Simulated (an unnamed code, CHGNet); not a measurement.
For SrCd₂P₂ (P-3m1, No. 164; start mp-8277), the machine-learned potential CHGNet 0.3.0 (trained on PBE and PBE+U data) gives:

| Item | Result |
|---|---|
| lattice parameter a | 4.408 Å |
| c axis length | 7.282 Å |

Task: What does PBEsol (unnamed code, PAW) give for the same quantities?

Result: 
- lattice constant a: 4.309 Å (shrinks by 2.2 %)
- lattice parameter c: 7.186 Å (falls by 1.3 %)

Changes are worked out from the printed values.

Unless a cell is named, each level is at its own relaxed cell (CHGNet 0.3.0 24.51, PBEsol 23.11 Å³/atom).

Caveats: the relaxation could not lower the start's symmetry, so the cell can be a saddle point above a distorted one (CHGNet 0.3.0, PBEsol). The unnamed code's density-functional and Hartree–Fock values are scalar-relativistic unless marked +SOC, with PAW data made under PBE.

A start named mp-… is a Materials Project structure, which can be a computed phase never made.
